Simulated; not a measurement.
The starting structures come from a database of crystals and need not be the phases stable at ambient conditions.

By PBEsol, the system below comes out a metal.

Consider the following.

```xyz
2
Lattice="3.3545 0.0000 0.0000 0.0000 5.4702 0.0000 1.6773 0.0000 2.9051" Properties=species:S:1:pos:R:3 pbc="T T T"
Sb     1.6773     4.1026     0.9684
Sb     3.3545     1.3675     1.9367
```

Space group of this cell: P6_3/mmc, hcp (Mg type). The cell is taken as given; by PBEsol its mean pressure is -1.3 GPa.

Level of theory: PBEsol (plane waves, PAW).

The current runs along the normal of the first two printed vectors; no spin-orbit coupling. Scaled by the factor s: all lengths (ions clamped). The meshes follow the cell: 20×12×20 and 28×18 across at s = 0.98, 20×12×20 and 28×18 across at s = 1.00, 20×10×20 and 28×18 across at s = 1.02.

```json
[
 {"s": "0.98", "mean pressure (GPa)": "3.0", "ballistic conductance per area (both spins) (× 10¹⁵ S/m²)": "1.35"},
 {"s": "1.00", "mean pressure (GPa)": "-1.3", "ballistic conductance per area (both spins) (× 10¹⁵ S/m²)": "1.26"},
 {"s": "1.02", "mean pressure (GPa)": "-4.5", "ballistic conductance per area (both spins) (× 10¹⁵ S/m²)": "?"}
]
```

Problem. Take the slope of the ballistic conductance per area (both spins) against ln s from the two given rows, extrapolate to s = 1.02, and say what the run there gives.

Solution. Slope = (1.35 − 1.26) / ln 0.98 = -4.45 × 10¹⁵ S/m². The line gives 1.26 + (-4.45) × ln 1.02 = 1.17 × 10¹⁵ S/m². The run gives 1.15 × 10¹⁵ S/m², slightly below the line.
